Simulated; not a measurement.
CH4 on the (0001) surface of alpha quartz (every outer O closed by H; a constructed slab, bottom: O), one in a cell of 22 Å², energies for each. Energies are against CH4(g), without zero-point or thermal terms; each row is named by its start (#2, #3: further inequivalent places of a kind).

Host crystal: alpha quartz, with a band gap (PBE, scalar-relativistic without spin-orbit coupling).

These are PBE with D3(BJ) dispersion (plane waves to 420 eV, PAW) values and carry that method's errors.

Set-up: 26 atoms, 9.4 Å thick at the start with caps and adatoms under the adsorbate (thin: gaps and levels are the slab's own); mesh 5x5x1; 0.01 eV smearing; dipole correction on; 10 atoms held, the rest relaxed; each run with such symmetry as its start has; no spin, no spin-orbit, no U.

A negative adsorption energy means that the adsorbate is more stable on the surface than in its reference. Starts that drift may end in the same place. Heights count from the host atoms within 0.3 Å of the top one.

```json
[
 {"starting site": "top H", "E_ads (eV)": "-0.17", "height (Å)": "2.53", "nearest host atom (Å)": "H 3.35", "bonded to": "none within bonding distance", "change of the vacuum step (eV)": "-0.10", "lateral drift (Å)": "2.3"},
 {"starting site": "top O", "E_ads (eV)": "-0.12", "height (Å)": "3.13", "nearest host atom (Å)": "H 3.06", "bonded to": "none within bonding distance", "change of the vacuum step (eV)": "-0.04", "lateral drift (Å)": "1.5"},
 {"starting site": "top H #2", "E_ads (eV)": "-0.17", "height (Å)": "2.51", "nearest host atom (Å)": "H 3.33", "bonded to": "none within bonding distance", "change of the vacuum step (eV)": "-0.12", "lateral drift (Å)": "2.2"}
]
```
